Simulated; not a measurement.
An input (PBE, no spin-orbit coupling):

Input:
```yaml
crystal:
  lattice:
    - [2.789961939, 0, 0]
    - [-1.3949809695, 2.3572467461, 0]
    - [0, 0, 4.2939820157]
  atoms:
    - { symbol: Ru, position: [0.6666666667, 0.3333333333, 0.75] }
    - { symbol: Ru, position: [0.3333333333, 0.6666666667, 0.25] }
basis: { ecutwfc: 420, ecutrho_ratio: 4, xc_grid: 2, fft_grid_basis: typed }
kpoints: { mp_grid: { grid: [24, 24, 14] } }
hamiltonian:
  xc: pbe
  dispersion: none
  pseudopotentials: { kind: paw }
scf: { occupations: { method: fermi_dirac, width: 0.1 }, convergence: { dr2_threshold: 0.0000000002 } }
relax: { f_tol: 0.005, max_steps: 50 }
output: { forces: true, stress: true }
checkpoint: { write: state.ck, write_every: 1000 }
```

Problem. Which symmetry and how many k-points will the program report, and about how many plane waves at Γ?

Solution. Space group Cmcm (ITA 63) with 8 operations, k-points 1256 of 8064, and 557 plane waves at Γ.

Problem. And the final pressure?

Solution. -6.91 GPa (compression positive).

The cells carry an imposed strain or load. Stability against distortions was not tested. All final runs are without spin polarisation. The cell was made from Ru in the hcp (Mg type) structure (space group P6_3/mmc, No. 194) by this change: uniaxial strain ε_xx = +2.50 %.
